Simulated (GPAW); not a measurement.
**Equation of state of diamond-structure C (space group 227): energy against volume (GPAW, PBE)**

```
C
1.0
    0.00000     1.75179     1.75179
    1.75179     0.00000     1.75179
    1.75179     1.75179     0.00000
C
2
Direct
  0.50000   0.50000   0.50000
  0.75000   0.75000   0.75000
```

Computed with PBE, GPAW PAW datasets PBE (gpaw-data 1.0.1) (plane waves; GPAW 25.7.0). Settings: mode = pw; ecut = 1040 eV; xc = PBE; kpts = 16 16 16; mesh shift (steps) = 0 0 0; occupations.name = fermi-dirac; occupations.width = 0.01 eV; nbands = -6; convergence.bands = -4; symmetry.symmorphic = false; symmetry.tolerance = 0.0005; maxiter = 100. The cell above is the first row's. The rows scale it uniformly. In all rows fractional positions and the k mesh are held. E is the free energy at the stated smearing, counted from the lowest row.

| V (Å^3/atom) | E (meV/atom) |
|---|---|
| 5.376 | 27.24 |
| 5.493 | 10.68 |
| 5.610 | 1.84 |
| 5.726 | 0.00 |
| 5.843 | 4.53 |
| 5.960 | 14.84 |
| 6.077 | 30.38 |
| 6.194 | 50.69 |
| 6.311 | ? |

### Question
Using the third-order Birch-Murnaghan form, a cubic in V^(-2/3), estimate the missing E at V = 6.311 from the other rows, showing the fit.

### Answer
With u = V^(-2/3) - 0.311, the rows have u = 0.014857, 0.010213, 0.005732, 0.001439, -0.002746, -0.006793, -0.010710, -0.014504. Least squares gives E = 0.869 - 846.20·u + 177498·u² - 69862·u³. Residuals (row less fit): -0.007, 0.014, 0.003, -0.019, -0.003, 0.010, 0.003, -0.005; standard error 0.014 (degrees of freedom: 4). Its minimum lies at u = 0.002387, so V0 = (0.313387)^(-3/2) = 5.700. There d²E/du² = 354000 and d³E/du³ = -419200, so B0 = (4/9) × 5.700^(-7/3) × 354000 × 0.160218 = 434 GPa (the last factor turns the table's units into GPa), and B0' = 4 + (2/3) × 0.313387 × (-419200)/354000 = 3.8. The program's pressures in the fitted runs (not shown) pass through zero at V = 5.69, 0.09 % from this V0. At the withheld row, u = -0.018180, so E = 0.869 - 846.20 × (-0.018180) + 177498 × (-0.018180)² - 69862 × (-0.018180)³ = 75.338 meV/atom. The calculation gives 75.31 meV/atom, 0.028 meV/atom below the prediction (under 0.05 % of the range of E in the table). The row lies outside the fitted rows, so this is an extrapolation. From the scatter of the fitted rows alone, a prediction at this place has a standard error of 0.033 meV/atom, so the miss is 0.9 times that.

Carrying the step between the two nearest rows on in a straight line would have given 71.00, off by 4.31; series whose last step already gives the withheld value aren't shown. The scan was laid around a cell of about the measured size, scaled by a guess for this functional. The runs keep the symmetry of the cell, so they don't test it for distortions. Cutoffs and mesh are single choices, not tested for convergence of this quantity. Series with a scatter that would blur these digits, or in which a gap closes, are not shown. Nor are scans whose minimum lies at an end fitted in this form.
